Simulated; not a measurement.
**(SiC)3/(AlN)1 wurtzite (0001) superlattice on AlN (SiC held in this type, which need not be the stable form)**

A (0001) superlattice of 3 layers of SiC and 1 of AlN (both in the wurtzite type), in-plane lattice that of AlN; the cell holds Si3C3Al1N1 (SiC held in this type, which need not be the stable form).

All values below come from PBE (plane waves to 420 eV, PAW). Spin–orbit coupling is left out; PBE gaps are too small against experiment. Its k-point mesh 9×9×3, Fermi–Dirac width 0.01 eV.

```
Item                                                                                                  Value
----------------------------------------------------------------------  -----------------------------------
period                                                                                              10.14 Å
in-plane lattice vector                                                                             3.130 Å
strain of bulk SiC held on this lattice, in plane and along the normal                +1.24 %, then -0.23 %
PBE gap of the superlattice over the mesh and listed points off it      closed, bands overlapping by 0.2 eV
```

```
CELL_PARAMETERS angstrom
      3.13020     0.00000     0.00000
     -1.56510     2.71083     0.00000
      0.00000     0.00000    10.14213
ATOMIC_POSITIONS crystal
  Si 0.33333 0.66667 0.00356
  C  0.33333 0.66667 0.18581
  Si 0.66667 0.33333 0.25327
  C  0.66667 0.33333 0.43645
  Si 0.33333 0.66667 0.50449
  C  0.33333 0.66667 0.68481
  Al 0.66667 0.33333 0.73663
  N  0.66667 0.33333 0.94754
```
